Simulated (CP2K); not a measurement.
# Short convergence ladders for TiAl (P4mm, 2 atoms in the cell)

```xyz
2
Lattice="2.8441 0.0000 0.0000 0.0000 2.8441 0.0000 0.0000 0.0000 4.0903" Properties=species:S:1:pos:R:3 pbc="T T T"
Ti     0.0000     0.0000     0.0500
Al     1.4221     1.4221     2.0452
```

Base method: PBE, GPW, DZVP-MOLOPT-SR-GTH basis, GTH-PBE potentials (GTH_POTENTIALS) (CP2K).

Base settings: CUTOFF = 600 Ry; REL_CUTOFF = 60 Ry; SMEAR/METHOD = GAUSSIAN; SIGMA = 0.1 eV; KPOINTS/SCHEME = MONKHORST-PACK 5 5 4; GAMMA_CENTERED = T; XC_FUNCTIONAL = PBE; Ti/BASIS_SET = DZVP-MOLOPT-SR-GTH; Ti/POTENTIAL = GTH-PBE-q12; Al/BASIS_SET = DZVP-MOLOPT-SR-GTH.

**The k-point mesh at a smearing width of 0.05 eV**

In this ladder: SIGMA = 0.05 eV. Moved along: GAMMA_CENTERED.

The second cell is the first with its lattice scaled by 0.98.

Only quantities that move along the ladder and can be compared are tabulated.

```csv
KPOINTS/SCHEME,free energy less the last step's (meV/atom),energy of the compressed cell less the first (meV/atom),pressure (GPa),largest difference of a force vector from the last step's (eV/Å)
MONKHORST-PACK 4 4 3,36.87,9.72,-1.84,0.011
MONKHORST-PACK 5 5 4,31.58,9.54,-1.81,0.002
MONKHORST-PACK 6 6 4,-1.81,9.51,-1.87,0.016
MONKHORST-PACK 7 7 5,2.24,8.75,-1.95,0.038
MONKHORST-PACK 9 9 6,1.61,9.20,-1.89,0.004
MONKHORST-PACK 10 10 7,-0.08,9.09,-1.87,0.006
MONKHORST-PACK 13 13 9,0.00,8.89,-1.93,0.000
```

State of the energy of the compressed cell less the first at the end of the ladder: still drifting one way, by 0.30 meV/atom over the last two steps, so the last step is no safe reference.

Coarsest KPOINTS/SCHEME that holds the forces within 0.02 eV/Å of the last step, with all finer ones: MONKHORST-PACK 9 9 6; the step before is off by 0.038 eV/Å.

Coarsest KPOINTS/SCHEME that holds the pressure within 0.1 GPa: not settled: the last two steps still differ by 0.06 GPa, over half the tolerance, so the ladder does not show it.

The energy difference between the two cells stays within 1 meV/atom of the last step's from MONKHORST-PACK 4 4 3 on, the total only from MONKHORST-PACK 10 10 7 on: much of the error is common to both cells and cancels.

**The width of Gaussian smearing**

In this ladder: KPOINTS/SCHEME = MONKHORST-PACK 8 8 7.

Narrow widths need finer meshes than wide ones, so the last steps can hold mesh noise.

Only quantities that move along the ladder and can be compared are tabulated; pressure and forces are left out, as mesh noise rules them at narrow widths.

| SIGMA | free energy less the last step's (meV/atom) | energy extrapolated to zero width less the last step's (meV/atom) |
|---|---|---|
| 1 eV | -216.49 | -6.17 |
| 0.5 eV | -57.36 | -3.91 |
| 0.3 eV | -21.84 | -1.72 |
| 0.2 eV | -9.88 | -0.72 |
| 0.1 eV | -2.15 | -0.18 |
| 0.05 eV | 0.00 | 0.00 |

Widest SIGMA that holds the energy extrapolated to zero width within 1 meV/atom of the last step, with all finer ones: 0.2 eV; the step before is off by 1.7 meV/atom.

Widest SIGMA that holds the free energy within 5 meV/atom of the last step, with all finer ones: 0.1 eV; the step before is off by 9.9 meV/atom.

The extrapolation to zero width removes most of the smearing's effect on the energy.

On the base run: the starting cell has typed, rounded lattice constants, without a prior relaxation at this level. Its lattice was rescaled by up to half a per cent. One atom was moved a little off its site on purpose. Spin polarisation is off. Values carry the incompleteness of an atom-centred basis. Without a gap this mesh is coarse (it stands for a supercell whose shortest vector is 14 Å).

Left out of this page: 2 runs of the series outside the window shown, repeating another row's setting, or not comparable.
